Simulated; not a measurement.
System: CsCl-type TlI (high-temperature phase). Method: PBE-D4 (plane waves, PAW).

Run with plane-wave cutoff 500 eV, scalar-relativistic PAW data made under PBE.

Computed at the level's own relaxed cell.

Estimate the equilibrium volume per atom and equilibrium lattice constant a that the calculation returns.


equilibrium volume per atom: 38.48 Å³/atom
equilibrium lattice constant a: 4.254 Å

Note: a distance lies near a switch of the dispersion term, which can move the cell.

Spin–orbit coupling is not included; it can shift volumes and moduli of such heavy elements.

The computed numbers hold no vibrational or temperature effects.

The program is a code for electronic structure.
